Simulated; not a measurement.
Starting structure for Ni on the (0001) surface of wurtzite GaN (2x2 N adatom at H3; a constructed slab, bottom: 3 H on 4 bottom sites), one in a cell of 36 Å², started at the site 'over Ga at depth 1.1 Å #2'.

Host crystal: wurtzite GaN, with a band gap (PBE, scalar-relativistic without spin-orbit coupling).

```yaml
crystal:
  lattice:
    - [6.43695, 0.00000, 0.00000]
    - [-3.21848, 5.57456, 0.00000]
    - [0.00000, 0.00000, 32.50000]
  atoms:
    - { symbol: N, position: [0.33363, 0.16637, 0.33318] }
    - { symbol: N, position: [0.83274, 0.16638, 0.33321] }
    - { symbol: N, position: [0.33362, 0.66726, 0.33321] }
    - { symbol: N, position: [0.83335, 0.66665, 0.33094] }
    - { symbol: Ga, position: [0.16669, 0.33331, 0.35248] }
    - { symbol: Ga, position: [0.67403, 0.34816, 0.35132] }
    - { symbol: Ga, position: [0.15184, 0.82597, 0.35132] }
    - { symbol: Ga, position: [0.67410, 0.82590, 0.35124] }
    - { symbol: N, position: [0.16667, 0.33333, 0.41225] }
    - { symbol: N, position: [0.66667, 0.33333, 0.41225] }
    - { symbol: N, position: [0.16667, 0.83333, 0.41225] }
    - { symbol: N, position: [0.66667, 0.83333, 0.41225] }
    - { symbol: Ga, position: [0.33333, 0.16667, 0.43213] }
    - { symbol: Ga, position: [0.83333, 0.16667, 0.43213] }
    - { symbol: Ga, position: [0.33333, 0.66667, 0.43213] }
    - { symbol: Ga, position: [0.83333, 0.66667, 0.43213] }
    - { symbol: N, position: [0.33312, 0.16688, 0.49233] }
    - { symbol: N, position: [0.83456, 0.16848, 0.49280] }
    - { symbol: N, position: [0.33152, 0.66544, 0.49280] }
    - { symbol: N, position: [0.83413, 0.66587, 0.49286] }
    - { symbol: Ga, position: [0.16833, 0.33167, 0.51330] }
    - { symbol: Ga, position: [0.66339, 0.33175, 0.51312] }
    - { symbol: Ga, position: [0.16825, 0.83661, 0.51312] }
    - { symbol: Ga, position: [0.66669, 0.83331, 0.51197] }
    - { symbol: N, position: [0.16996, 0.33004, 0.57403] }
    - { symbol: N, position: [0.65995, 0.32997, 0.57393] }
    - { symbol: N, position: [0.17003, 0.84005, 0.57393] }
    - { symbol: N, position: [0.66659, 0.83341, 0.57190] }
    - { symbol: Ga, position: [0.33334, 0.16666, 0.59999] }
    - { symbol: Ga, position: [0.83436, 0.16897, 0.59168] }
    - { symbol: Ga, position: [0.33103, 0.66564, 0.59168] }
    - { symbol: Ga, position: [0.83445, 0.66555, 0.59162] }
    - { symbol: N, position: [0.33330, 0.16670, 0.66634] }
    - { symbol: N, position: [0.83112, 0.16239, 0.65147] }
    - { symbol: N, position: [0.33761, 0.66888, 0.65147] }
    - { symbol: N, position: [0.83120, 0.66880, 0.65142] }
    - { symbol: Ga, position: [0.14780, 0.35220, 0.67976] }
    - { symbol: Ga, position: [0.70424, 0.35218, 0.67976] }
    - { symbol: Ga, position: [0.14782, 0.79576, 0.67976] }
    - { symbol: Ga, position: [0.66668, 0.83332, 0.66007] }
    - { symbol: H, position: [0.33200, 0.16800, 0.30162] }
    - { symbol: H, position: [0.83602, 0.16807, 0.30164] }
    - { symbol: H, position: [0.33193, 0.66398, 0.30164] }
    - { symbol: N, position: [0.99993, 0.50007, 0.71480] }
    - { symbol: Ni, position: [0.70424, 0.35218, 0.75726] }
```

Calculation: PBE (plane waves to 420 eV, PAW).

Slab: 45 atoms, 13.4 Å thick at the start with caps and adatoms under the adsorbate (thin: gaps and levels are the slab's own); k 4x4x1, smearing 0.01 eV, dipole-corrected; 23 atoms held, the rest relaxed; no symmetry held; spin-polarised, no spin-orbit, no U, no dispersion correction. Held atoms (counted from 1): 1, 2, 3, 4, 5, 6, 7, 8, 9, 10, 11, 12, 13, 14, 15, 16, 17, 18, 19, 20, 41, 42, 43.

Question: Which atoms move most when this structure relaxes, how far, and what energy is gained?

Answer: the energy falls by 1.54 eV; the adsorbate broke or entered a bond of the host. The run ends with a moment of 0.0 μB a cell. At the end it is bonded to Ga + N. In PBE it is, or lies within 0.03 eV of, the lowest of the starts that converged. Moves over a fifth of the largest (Å, atoms counted from 1):

```tsv
atom	Δx	Δy	Δz
Ni45	0.63	0.36	-0.38
N44	0.51	0.29	0.19
Ga38	-0.19	-0.11	0.03
```

Path of the relaxation:

| step | E − E_final (eV) |
|---|---|
| 1 | 1.541 |
| 2 | 0.936 |
| 3 | 0.466 |
| 4 | 0.218 |
| 6 | 0.019 |
| 7 | 0.004 |
| 8 | 0.000 |
| 9 | 0.000 |
